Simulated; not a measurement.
Take GaAs in the rock salt structure (space group Fm-3m, No. 225; a = 5.330 Å; a hypothetical phase, not in the database extracts checked; relaxed with 0.1 eV smearing) as the base. Axes: x, y, z lie along the cube axes.

The values are results of r2SCAN/PAW, spin-orbit coupling left out, earlier PAW set, not measurements.

A first run, uniaxial strain ε_xx = −1.26 %, gives secant values C11 ≈ 170 GPa and C12 ≈ 46 GPa from its stress. A second run applies isotropic strain +2.67 %.

Question: What does linear elasticity predict for the bulk modulus −ΔP/(ΔV/V₀) in the second run, and what does the run give?

Answer: Linear elasticity: (C11 + 2 C12)/3 = 87 GPa. The run gives 65 GPa; any difference comes from nonlinear terms at these strains and numerical noise.

Whether these cells are dynamically stable was not tested. The final runs are not spin-polarised.
